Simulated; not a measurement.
Take SnO (space group P4/nmm, No. 129; a = 3.7685 Å, c = 4.5571 Å; layered, stacked along the Cartesian z axis; relaxed with 0.1 eV smearing) as the base.

Calculations: PBEsol-D3(BJ), no spin-orbit coupling.

Strains are applied to the cell and any free atomic positions relax.

One change was made to it. Results:

The largest internal atomic displacement comes out as 0.037 Å; the energy goes up by 9.1 meV/atom.

Task: Which change produced these results?
(A) isotropic strain −1.20 %
(B) isotropic strain −3.00 %
(C) isotropic strain −0.60 %
(D) isotropic strain −1.80 %

Result: D, isotropic strain −1.80 %. For comparison, the energy relative to the base in the other runs: isotropic strain −3.00 % gives +27 meV/atom; isotropic strain −1.20 % gives +4.0 meV/atom; isotropic strain −0.60 % gives +1.0 meV/atom.

Whether these cells are dynamically stable was not tested. All final runs are without spin polarisation.
